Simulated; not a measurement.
**Cd, response to strain**

The parent structure is Cd in the hcp (Mg type) structure (space group P6_3/mmc, No. 194; relaxed with 0.1 eV smearing).

```
Cd
1.0
    3.02943     0.00000     0.00000
   -1.51472     2.62357     0.00000
    0.00000     0.00000     5.75892
Cd
2
Cartesian
  1.51472   0.87452   4.31919
  0.00000   1.74904   1.43973
```

Strains are applied to the cell and any free atomic positions relax.

Calculations: Kohn–Sham DFT with the PBE functional, run with PAW and 420 eV plane waves, spin-orbit coupling left out.

Notes on the quantities. energy relative to the base: free energy F; pressure: mean of the normal stresses, compression positive.

```json
[
 {"change": "base", "energy relative to the base": "0 meV/atom", "pressure": "0.0 GPa", "shortest interatomic distance": "5.725 bohr"},
 {"change": "isotropic strain −3.00 %", "energy relative to the base": "+30 meV/atom", "pressure": "5.3 GPa", "shortest interatomic distance": "5.553 bohr"},
 {"change": "isotropic strain −2.50 %", "energy relative to the base": "+20 meV/atom", "pressure": "4.2 GPa", "shortest interatomic distance": "5.582 bohr"},
 {"change": "isotropic strain −2.00 %", "energy relative to the base": "+13 meV/atom", "pressure": "3.2 GPa", "shortest interatomic distance": "5.610 bohr"},
 {"change": "isotropic strain −1.50 %", "energy relative to the base": "+6.9 meV/atom", "pressure": "2.3 GPa", "shortest interatomic distance": "5.639 bohr"},
 {"change": "isotropic strain −1.00 %", "energy relative to the base": "+3.0 meV/atom", "pressure": "1.5 GPa", "shortest interatomic distance": "5.668 bohr"},
 {"change": "isotropic strain +1.50 %", "energy relative to the base": "+5.8 meV/atom", "pressure": "-1.7 GPa", "shortest interatomic distance": "5.811 bohr"},
 {"change": "isotropic strain +2.00 %", "energy relative to the base": "+10 meV/atom", "pressure": "-2.1 GPa", "shortest interatomic distance": "5.839 bohr"},
 {"change": "isotropic strain +2.50 %", "energy relative to the base": "…", "pressure": "…", "shortest interatomic distance": "5.868 bohr"},
 {"change": "isotropic strain +3.00 %", "energy relative to the base": "+21 meV/atom", "pressure": "-2.9 GPa", "shortest interatomic distance": "5.897 bohr"}
]
```

Question: Fill in the withheld entries from the trend.

Answer: 
- isotropic strain +2.50 %, energy relative to the base: +15 meV/atom
- isotropic strain +2.50 %, pressure: -2.5 GPa

No phonon test of stability was made.
